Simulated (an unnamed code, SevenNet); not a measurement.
# C axis length of SiO₂ (P4₁2₁2, No. 92) at several levels of theory

No measured value is used here.

```json
[
 {"level (code)": "SevenNet-l3i5", "value (Å)": "7.125"},
 {"level (code)": "LDA (unnamed code)", "value (Å)": "6.871"},
 {"level (code)": "PBE (unnamed code)", "value (Å)": "[?]"},
 {"level (code)": "PBEsol (unnamed code)", "value (Å)": "7.016"},
 {"level (code)": "PBE-D3(BJ) (unnamed code)", "value (Å)": "[?]"},
 {"level (code)": "r²SCAN (unnamed code)", "value (Å)": "6.921"},
 {"level (code)": "HSE06 (unnamed code)", "value (Å)": "7.079"}
]
```

Some entries are withheld; supply them.


- PBE (unnamed code), value (Å): 7.103
- PBE-D3(BJ) (unnamed code), value (Å): 6.814

Cutoffs and k meshes differ between the levels. The unnamed code's density-functional and Hartree–Fock values are scalar-relativistic unless marked +SOC, with PAW data made under PBE.

Machine-learned potentials (SevenNet-l3i5) are trained on DFT data: a solid inside that data is no test of them.
